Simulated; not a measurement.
Take Cs₃P (space group P6/mmm, No. 191; a hypothetical phase, not in the database extracts checked) as the base.

```
Cs3P
1.0
    6.35905     0.00000     0.00000
   -3.17952     5.50710     0.00000
    0.00000     0.00000     6.89869
Cs P
3 1
Direct
  0.00000   0.00000   0.50000
  0.33333   0.66667   0.00000
  0.66667   0.33333   0.00000
  0.00000   0.00000   0.00000
```

Cartesian axes are those of the cell as printed.

Level of theory: PBEsol, PAW, 420 eV (no spin-orbit coupling).

For the base:

- Pressure: 0.0 GPa
- Shortest interatomic distance: 3.449 Å

It is then changed as follows: strain tensor (xx, yy, zz, yz, xz, xy) = (−0.99, −0.71, −1.10, −0.21, −0.75, −0.77) %, atoms relaxed at fixed cell.

What does the calculation give for the energy relative to the base after the change?

The energy goes up by 1.6 meV/atom.

What happens to the pressure?

The pressure (mean of the normal stresses, compression positive) goes from zero to 0.3 GPa.

Whether these cells are dynamically stable was not tested. All final runs are without spin polarisation.
